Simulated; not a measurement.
The parent structure is Ti in the hcp (Mg type) structure (space group P6_3/mmc, No. 194; relaxed with 0.1 eV smearing).

```
Ti
1.0
    2.86439     0.00000     0.00000
   -1.43219     2.48063     0.00000
    0.00000     0.00000     4.53728
Ti
2
Direct
  0.66667   0.33333   0.75000
  0.33333   0.66667   0.25000
```

Cartesian axes are those of the cell as printed.

The values are results of an electronic-structure code, LDA, PAW, cutoff 420 eV, spin-orbit coupling left out, not measurements.

Strains are applied to the cell and any free atomic positions relax.

One change was made to it. Results:

```csv
quantity,base,after
energy relative to the base (free energy F),0 meV/atom,+4.2 meV/atom
shortest interatomic distance,2.807 Å,2.771 Å
"pressure (mean of the normal stresses, compression positive)",0.0 GPa,2.7 GPa
```

Q: Name the change that was made.
A) uniaxial strain ε_zz = −1.50 %
B) uniaxial strain ε_zz = −0.50 %
C) uniaxial strain ε_zz = −2.00 %

A: C, uniaxial strain ε_zz = −2.00 %. For comparison, the energy relative to the base in the other runs: uniaxial strain ε_zz = −0.50 % gives +0.3 meV/atom; uniaxial strain ε_zz = −1.50 % gives +2.4 meV/atom.

No phonon test of stability was made. The final runs are not spin-polarised.
